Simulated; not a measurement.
A bare Co wire along [0001], 13 atoms a period, stretched and compressed along its axis from its relaxed period of 3.909 Å, atoms relaxed at each length.

Calculation: PBE (plane waves to 420 eV, PAW). Mesh 1×1×16. Collinear spin, started with parallel moments, and moments remain. It repeats along c; a and b span vacuum. An idealised model, cut from the bulk lattice. Symmetry and one short period hold its shape; lower forms weren't sought. No Hubbard term is applied. Fermi–Dirac width 0.05 eV. Buckling under compression is shut out by symmetry and the short period. Energies are free energies at a Fermi–Dirac width of 0.05 eV, from the unstrained cell.

| strain (%) | energy (meV a period) | axial force (nN) |
|---|---|---|
| -3.0 | +86 | -2.37 |
| -1.5 | +22 | -1.18 |
| 0.0 | 0 | -0.03 |
| +1.5 | +21 | +1.24 |
| +3.0 | +92 | +2.58 |
| +6.0 | +374 | +5.03 |

The slope of the force at zero strain is 81 nN.
